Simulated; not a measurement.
F on the unreconstructed (110) surface of CoAl (top plane Al + Co), one in a 1x1 cell, energies for each (11.5 Å²). Energies are against ½ F2(g), without zero-point or thermal terms; each row is named by its start.

Calculation: PBE (plane waves to 420 eV, PAW).

Problem. Which site binds most strongly?
(A) top Co
(B) hollow Al-Al-Co
(C) top Al

Solution. B, hollow Al-Al-Co. Adsorption energies: hollow Al-Al-Co -3.56 eV; top Al -3.18 eV; top Co -2.56 eV.
